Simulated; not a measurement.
Start from BAs in the zinc blende structure (space group F-43m, No. 216; a = 4.8093 Å). Axes: x, y, z lie along the cube axes.

The values are results of an electronic-structure code, PBE, PAW, cutoff 420 eV, no spin-orbit coupling, not measurements.

Base values:

- Band gap = 1.21 eV
- Pressure = 0.0 kbar

The change: tensor shear ε_xy = +1.71 % (engineering shear γ = 0.0342); the atoms relax in the strained cell.

Task: Estimate the effect on the band gap, energy relative to the base and pressure.

Result: The band gap drops by 0.24 eV, from 1.21 eV to 0.97 eV; the energy increases by 7.4 meV/atom; the pressure (mean of the normal stresses, compression positive) goes from zero to 1.3 kbar.

Stability against distortions was not tested.
